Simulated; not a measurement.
**SnO, response to strain**

Start from SnO in the litharge type structure (space group P4/nmm, No. 129; layered, stacked along the Cartesian z axis).

```xyz
4
Lattice="3.7701 0.0000 0.0000 0.0000 3.7701 0.0000 0.0000 0.0000 4.5599" Properties=species:S:1:pos:R:3 pbc="T T T"
Sn     1.8850     0.0000     1.1558
Sn     0.0000     1.8850     3.4040
O      0.0000     0.0000     0.0000
O      1.8850     1.8850     0.0000
```

Cartesian axes are those of the cell as printed.

Strains are applied to the cell and any free atomic positions relax; under biaxial strain the out-of-plane vector relaxes too.

The values are results of DFT with PBEsol-D3(BJ), PAW potentials and a 420 eV plane-wave cutoff, no spin-orbit coupling, not measurements.

Notes on the quantities. pressure: mean of the normal stresses, compression positive.

| variant | pressure | volume per atom | space group |
|---|---|---|---|
| base | 0.0 GPa | 16.20 Å³ | P4/nmm (No. 129) |
| biaxial strain −2.87 %, plane normal [001], relaxed out of plane | 4.0 GPa | 15.53 Å³ | P4/nmm (No. 129) |
| biaxial strain −1.52 %, plane normal [001], relaxed out of plane | 1.9 GPa | 15.84 Å³ | P4/nmm (No. 129) |
| biaxial strain −0.82 %, plane normal [001], relaxed out of plane | ? | ? | P4/nmm (No. 129) |
| biaxial strain −0.37 %, plane normal [001], relaxed out of plane | 0.4 GPa | 16.12 Å³ | P4/nmm (No. 129) |
| isotropic strain −4.29 % | 10.8 GPa | 14.21 Å³ | P4/nmm (No. 129) |
| isotropic strain −1.78 % | 3.5 GPa | 15.35 Å³ | P4/nmm (No. 129) |
| isotropic strain +4.54 % | -5.9 GPa | 18.51 Å³ | P4/nmm (No. 129) |
| uniaxial strain ε_xx = +3.17 % | -2.0 GPa | 16.72 Å³ | Pmmn (No. 59) |
| tensor shear ε_yz = −2.47 % | 0.2 GPa | 16.19 Å³ | P2_1/m (No. 11) |

Question: Complete the table.

Answer: 
- biaxial strain −0.82 %, plane normal [001], relaxed out of plane, pressure: 0.9 GPa
- biaxial strain −0.82 %, plane normal [001], relaxed out of plane, volume per atom: 16.01 Å³

Without a gap, meshes like the base's 12×12×10 leave anisotropic stresses uncertain by several tenths of a GPa, and small strain energies with them. Stability against distortions was not tested. All final runs are without spin polarisation.
